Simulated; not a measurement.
Take SiC (space group P6_3mc, No. 186; a = 3.0941 Å, c = 10.1293 Å) as the base.

The values are results of PBE, no spin-orbit coupling, not measurements.

Before the change:

```
Item                  Result
-------------------  -------
Smallest direct gap  3.34 eV
```

The change: an isotropic linear strain of +1.50 %; the atoms relax in the strained cell.

Task: What happens to the smallest direct gap and mean gap deformation potential ΔEg/Δln V, where Eg is the fundamental (indirect, Γ to M) gap?

Result: The smallest direct gap drops by 0.026 eV (3.34 eV → 3.32 eV); the mean deformation potential ΔEg/Δln V of the fundamental (indirect, Γ to M) gap, not of the direct one, is -0.3 eV.

Whether these cells are dynamically stable was not tested.
